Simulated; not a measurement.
**Band edges of wurtzite AlN (P6_3mc) under hydrostatic pressure**

Cell and atoms are relaxed with PBEsol to each stress (compression positive); bands and masses by PBE with spin-orbit coupling, rigid bands (plane waves, PAW).

AlN has the hexagonal space group P6₃mc (No. 186), the wurtzite structure, Pearson symbol hP4. Conventional cell: a = b = 3.1138 Å, c = 4.9837 Å, α = β = 90.00°, γ = 120.00°. Al on 2b sees 4 N at 1.892–1.904 Å (tetrahedral). N on 2b is coordinated by 4 Al at 1.892–1.904 Å (tetrahedral). (Neighbours: up to the widest gap in distance over summed covalent radii, below 1.35, at either atom; cation-cation and far metal-metal contacts left out.)

| stress (GPa) | ln(V/V₀) (%) | gap (eV) | mean mₑ* |
|---|---|---|---|
| -13.50 | 7.85 | 3.531 | 0.28 |
| -9.00 | 4.94 | 3.769 | 0.29 |
| -4.50 | 2.35 | 3.981 | 0.30 |
| 0 | 0 | 4.175 | 0.31 |
| 4.50 | -2.16 | 4.355 | 0.32 |
| 9.00 | -4.15 | 4.520 | 0.33 |
| 18.00 | -7.76 | 4.820 | 0.34 |

 Masses are conductivity masses at 300 K in electron masses, harmonic means over x, y and z.

Task: Estimate the bulk modulus from the two loads next to zero.

Result: B ≈ −Δp/Δln V = 9.00 GPa/4.51 % = 200 GPa (PBEsol), a mean over this interval.

Task: How fast does the gap move on either side of zero load?

Result: Under tension, (3.981 − 4.175) eV over -4.50 GPa = 43 meV/GPa, or about -8.3 eV per unit ln V; under compression, (4.355 − 4.175) eV over 4.50 GPa = 40 meV/GPa, or about -8.3 eV per unit ln V. The two slopes part by only 3 meV/GPa, but the whole table shows the same trend: from row to row the gap gains less per GPa as the pressure rises, while its slope per unit ln V hardly changes. The crystal stiffens under compression, so each further GPa changes the volume less.

Masses are those of dilute carriers in rigid bands with one relaxation time, without polarons. Third decimals of gaps are kept for the arithmetic. Every relaxation keeps the wurtzite phase (space group P6_3mc under this load), so a transition, a distortion that breaks the symmetry or fracture can't show.
